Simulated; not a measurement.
Band offsets of CdO less CaO at a (001) junction, both in the rock salt type on the lattice of CdO strained by +2 %, plain interfaces, from a 6/6 superlattice relaxed at PBE. Every level ran on that geometry; hybrids on coarser meshes.

Methods: PBE (plane waves to 420 eV, PAW); HSE06 (plane waves to 420 eV, PAW); HSE06 with spin-orbit coupling (plane waves to 420 eV, PAW). Geometries and values that name no level are of the first. Values not marked SOC have no spin–orbit coupling; PBE gaps are too small against experiment. Its k-point mesh 9×9×1, Fermi–Dirac width 0.01 eV. HSE06 ran on meshes of its own (6×6×4, 5×5×1, 5×5×4); its edges and gaps are taken over the mesh and over extra points off it, mostly where PBE has its edges.

```csv
level,valence offset (eV),conduction offset (eV),alignment
HSE06,+0.59,-4.03,type I
HSE06+SOC,+0.59,-4.02,type I
```

Q: Why is there no PBE row?

A: PBE closes the gap, or all but closes it, in a layer or in the superlattice, so band counts don't tell its edges and its line-up can't be trusted.
